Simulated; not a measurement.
# Worked sum: surface energy of the Mo2SiN(0001) slab, the mean of its two faces

This concerns the surface energy of the Mo2SiN(0001) slab, the mean of its two faces. Reaction: 4 Mo2SiN (P6₃/mmc) → cell A.

A: a slab of Mo2SiN (P6₃/mmc) cut along (0001), 16 atoms, hexagonal cell of 2.98 Å (7.7 Å²), symmetry P3m1, 24.1 Å thick under 16 Å of vacuum, in-plane vectors held at the crystal's; planes from bottom to top: (Si | Mo | N | Mo) × 4, its two faces unlike (dipole correction applied); all atoms within 0.5 Å of the crystal's sites, so no reconstruction; the host is a structure built by hand that this text hasn't matched to a measured one; spin state with PBE: run without spin.

The program with PAW potentials; structures come from PBE relaxations, nuclei static, no net charge. The program runs with its default PAW set. Other levels take these structures. The lattices are those relaxed with PBE, so at other levels the solids can be strained, which adds to the spread. A dispersion term (D3(BJ), or D4 for r2SCAN) was computed beside these levels and is taken off wherever the name lacks it. The d electrons get no Hubbard U.

Total energies of the cells in eV, at zero smearing width. They compare only within one column; the weights balance every element.

```csv
cell,atoms,weight,PBE,RPBE
A: Mo2SiN(0001) slab,16,+1,-43727.18193,-43801.17325
Mo2SiN (P6₃/mmc),8,−2,-21864.74653,-21901.65856
```

PBE: (-43727.18193) − 2 × (-21864.74653) = 2.3111 eV; dividing by 2 × 7.707 Å² and converting at 16.022 J/m² per eV/Å² gives 2.40 J/m².

RPBE: (-43801.17325) − 2 × (-21901.65856) = 2.1439 eV; dividing by 2 × 7.707 Å² and converting at 16.022 J/m² per eV/Å² gives 2.23 J/m².
